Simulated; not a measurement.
Starting structure for a constructed model of the (111) surface of fcc Ag, p(2x2) layer of Sn, one a cell, on the site that continues the host's stacking (bottom of the slab: a bare face, its two planes held).

```yaml
crystal:
  lattice:
    - [5.86677, 0.00000, 0.00000]
    - [-2.93338, 5.08077, 0.00000]
    - [0.00000, 0.00000, 30.50000]
  atoms:
    - { symbol: Ag, position: [0.16667, 0.83333, 0.26388] }
    - { symbol: Ag, position: [0.16667, 0.33333, 0.26388] }
    - { symbol: Ag, position: [0.66667, 0.83333, 0.26388] }
    - { symbol: Ag, position: [0.66667, 0.33333, 0.26388] }
    - { symbol: Ag, position: [0.33333, 0.66667, 0.34241] }
    - { symbol: Ag, position: [0.33333, 0.16667, 0.34241] }
    - { symbol: Ag, position: [0.83333, 0.66667, 0.34241] }
    - { symbol: Ag, position: [0.83333, 0.16667, 0.34241] }
    - { symbol: Ag, position: [0.50000, 0.50000, 0.42094] }
    - { symbol: Ag, position: [0.50000, 0.00000, 0.42094] }
    - { symbol: Ag, position: [0.00000, 0.50000, 0.42094] }
    - { symbol: Ag, position: [0.00000, 0.00000, 0.42094] }
    - { symbol: Ag, position: [0.66667, 0.33333, 0.49947] }
    - { symbol: Ag, position: [0.66667, 0.83333, 0.49947] }
    - { symbol: Ag, position: [0.16667, 0.33333, 0.49947] }
    - { symbol: Ag, position: [0.16667, 0.83333, 0.49947] }
    - { symbol: Ag, position: [0.83333, 0.16667, 0.57799] }
    - { symbol: Ag, position: [0.83333, 0.66667, 0.57799] }
    - { symbol: Ag, position: [0.33333, 0.16667, 0.57799] }
    - { symbol: Ag, position: [0.33333, 0.66667, 0.57799] }
    - { symbol: Ag, position: [0.00000, 0.00000, 0.65652] }
    - { symbol: Ag, position: [0.00000, 0.50000, 0.65652] }
    - { symbol: Ag, position: [0.50000, 0.00000, 0.65652] }
    - { symbol: Ag, position: [0.50000, 0.50000, 0.65652] }
    - { symbol: Sn, position: [0.16667, 0.83333, 0.73612] }
```

Calculation: PBE (plane waves to 420 eV, PAW).

Slab: 25 atoms, 14.4 Å thick at the start with caps and adatoms; k 8x8x1, smearing 0.1 eV, dipole-corrected; 8 atoms held, the rest relaxed; held to the start's symmetry, so lower structures may exist; no spin, no spin-orbit, no U. Held atoms (counted from 1): 1, 2, 3, 4, 5, 6, 7, 8.

Problem. Which atoms move most when this structure relaxes, how far, and what energy is gained?

Solution. the energy falls by 0.19 eV. It is one candidate, not shown to be the stable structure of the face. Moves over a fifth of the largest (Å, atoms counted from 1):

| atom | Δx | Δy | Δz |
|---|---|---|---|
| Sn25 | 0.00 | 0.00 | -0.34 |
| Ag24 | 0.00 | 0.00 | 0.12 |
| Ag21 | -0.04 | 0.02 | -0.06 |
| Ag22 | 0.00 | -0.04 | -0.06 |
| Ag23 | 0.04 | 0.02 | -0.06 |
| Ag17 | 0.00 | 0.00 | -0.07 |

Path of the relaxation:

| step | E − E_final (eV) | largest force component (eV/Å) |
|---|---|---|
| 1 | 0.187 | 1.084 |
| 2 | 0.024 | 0.387 |
| 3 | 0.006 | 0.251 |
| 4 | 0.000 | 0.029 |
| 5 | 0.000 | 0.015 |
